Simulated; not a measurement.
A periodic model of molten Al12Ta10O43: The frame is taken from the liquid, at a set temperature of 2600 K (mean kinetic temperature of the stretch 2612 K), run with the CHGNet potential and a short-range wall. O atoms were pushed apart under 1.9 Å during the dynamics, to hinder bonds among them. The volume is set by the preparation, not predicted. It is a model cell: composition and starting density were chosen by hand, and all elements were melted together. The stretch lasted under a few ps.

```xyz
65
Lattice="9.2584 0.0000 0.0000 0.0000 9.2584 0.0000 0.0000 0.0000 9.2584" Properties=species:S:1:pos:R:3 pbc="T T T"
Al     1.1528     3.2728     1.0767
Al     2.8649     6.7147     6.6130
Al     1.1826     4.7212     6.0544
Al     1.7053     2.0745     7.3180
Al     8.2608     1.8914     2.4260
Al     5.1068     5.8473     8.3613
Al     6.1074     4.8946     1.6032
Al     8.5519     5.8954     8.7613
Al     2.3905     5.6501     0.2912
Al     5.1297     8.4934     0.9019
Al     0.3820     8.6261     3.4046
Al     7.2692     5.2393     6.2706
Ta     8.5334     5.4334     3.1807
Ta     5.5944     2.1015     3.3883
Ta     3.3213     0.0431     5.6024
Ta     1.7954     2.6624     4.1036
Ta     6.0260     3.0031     7.1467
Ta     6.7704     8.4484     7.1081
Ta     9.1095     8.9401     9.1966
Ta     3.2291     6.0080     3.2251
Ta     6.2232     7.9206     4.0735
Ta     3.6218     2.3813     0.8340
O      1.0666     6.3034     6.2766
O      0.6950     6.8302     3.3009
O      1.6307     9.2309     4.5391
O      6.1175     2.8523     5.0429
O      2.1491     1.9273     2.1767
O      5.2971     4.6892     6.7068
O      0.8736     4.0778     2.8431
O      7.5604     8.3206     5.6031
O      7.7926     7.4017     3.2620
O      0.7502     2.8795     5.6820
O      7.6464     4.2679     7.4681
O      0.6831     9.1557     1.5980
O      7.7585     5.8521     1.2981
O      0.8140     7.4900     8.6891
O      2.0461     3.1695     8.9346
O      0.8431     4.9437     9.1103
O      4.3739     0.6305     0.3561
O      3.7734     2.4146     4.0664
O      5.0312     8.2497     6.5970
O      2.8325     1.7832     6.1704
O      2.7429     8.5066     7.1012
O      7.3279     1.2692     7.5019
O      5.0033     5.8908     2.6631
O      7.1105     8.3459     0.0754
O      0.5676     1.0258     7.9623
O      7.2219     3.5679     2.6080
O      6.9225     0.9364     2.5969
O      9.1548     1.7806     3.8419
O      2.5334     4.9244     5.0154
O      4.2681     2.4607     8.4079
O      5.0502     8.7353     2.7403
O      2.3744     6.7776     1.8008
O      4.9045     3.2814     1.9334
O      2.8464     4.3687     1.4628
O      3.8067     7.2224     4.6992
O      4.4589     7.0187     0.4088
O      5.7454     4.5272     0.0176
O      4.9722     0.5616     4.6719
O      8.5838     4.5545     4.9079
O      9.0976     2.2932     0.9253
O      7.1711     6.4405     7.7442
O      6.7651     5.9998     4.7939
O      3.3098     5.5538     7.8884
```

Computed with PBE, scalar-relativistic without spin-orbit coupling (plane waves to 420 eV, PAW). Sampling: the zone centre alone; Fermi-Dirac width 0.1 eV; no spin polarisation.

Problem. What static pressure (without the ions' kinetic part) does the frame have on this sampling and cutoff?

Solution. 0.39 GPa

Problem. Predict the force on each atom.

Solution. 
```csv
atom,Fx,Fy,Fz
Al1,-1.22,2.60,2.51
Al2,-2.31,-0.08,-0.65
Al3,-2.72,-3.35,-2.11
Al4,-2.50,1.95,2.97
Al5,2.20,3.81,-2.54
Al6,-1.12,-0.79,0.41
Al7,0.84,-1.67,1.34
Al8,1.60,-1.53,2.39
Al9,0.56,0.98,-0.07
Al10,0.97,-0.05,1.48
Al11,1.18,-0.31,-1.22
Al12,-1.04,2.50,-5.63
Ta13,1.90,-0.04,2.36
Ta14,-0.58,1.21,2.55
Ta15,-0.96,0.71,-3.31
Ta16,0.20,-0.98,-2.60
Ta17,0.32,-0.58,1.12
Ta18,-1.96,3.57,6.99
Ta19,1.00,3.85,1.01
Ta20,-1.74,-0.70,-0.05
Ta21,-2.40,-1.39,-0.19
Ta22,-0.62,-0.24,0.05
O23,0.28,3.74,2.32
O24,-0.61,-1.57,1.49
O25,1.69,0.27,0.13
O26,0.66,0.02,2.70
O27,0.67,0.72,-0.70
O28,0.98,0.64,0.11
O29,-0.76,0.42,0.74
O30,2.63,0.79,-4.44
O31,-0.50,3.00,-1.35
O32,1.47,1.69,4.32
O33,1.51,-6.12,3.29
O34,-1.91,-1.18,0.99
O35,0.03,-1.18,-0.24
O36,-2.15,-0.90,0.11
O37,2.58,-4.65,-4.36
O38,-3.47,1.88,0.26
O39,-0.77,0.08,2.00
O40,-2.19,0.90,-1.31
O41,1.25,-0.47,0.52
O42,2.61,-0.83,-1.20
O43,-0.57,-2.26,0.86
O44,-3.54,-1.42,-0.96
O45,0.68,-0.43,0.56
O46,1.03,1.37,-0.91
O47,-0.66,-2.98,1.28
O48,-0.36,1.09,0.39
O49,-1.61,-1.55,0.66
O50,2.00,-1.86,0.21
O51,1.72,-1.61,-3.19
O52,4.33,2.47,-5.83
O53,1.06,-2.53,-1.75
O54,1.50,-0.29,-0.32
O55,1.07,-1.66,0.92
O56,0.75,0.59,0.38
O57,-0.86,0.22,0.76
O58,1.60,-1.35,-2.80
O59,-0.07,0.05,-2.00
O60,2.40,-1.25,1.13
O61,0.50,1.98,0.61
O62,-3.48,-1.56,0.56
O63,-0.91,2.71,-1.77
O64,-2.12,2.07,-1.34
O65,-0.06,1.47,0.37
```
(forces in eV/Å)
